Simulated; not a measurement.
Functionals compared on the (110) surface of beta Mo2N in its 1x1 cell (cut with top plane 2 Mo + N, bottom plane 2 Mo + N), outermost plane spacing 1.50 Å in the ideal cut, in the program (plane waves, PAW). The structure was relaxed with PBE; the other rows are single points on it, each with its references at the same level. Cutoff 420 eV (500 eV for r2SCAN).

Model: 24-atom slab, Mo16N8, 10.5 Å thick at the start, 8x8x1 mesh, Fermi-Dirac 0.1 eV, dipole correction, all atoms relaxed; symmetry of the start imposed; no spin, no spin-orbit, no U. These notes are the PBE run's.

| functional | surface energy (J/m²) | work function of the top face (eV) | rough cost of the single point |
|---|---|---|---|
| PBE | 2.54 | 4.14 | – |
| LDA | 3.07 | 4.48 | roughly 8 core-minutes |
| PBEsol | 2.90 | 4.23 | about 8 core-minutes (a rough figure) |
| RPBE | 2.30 | 3.97 | about 8 core-minutes (a rough figure) |
| r2SCAN | ? | ? | around 14 core-minutes (rough) |

Task: Some entries are withheld; supply them.

Result: 
- r2SCAN, surface energy (J/m²): 2.75
- r2SCAN, work function of the top face (eV): 4.11

The program is an electronic-structure code.
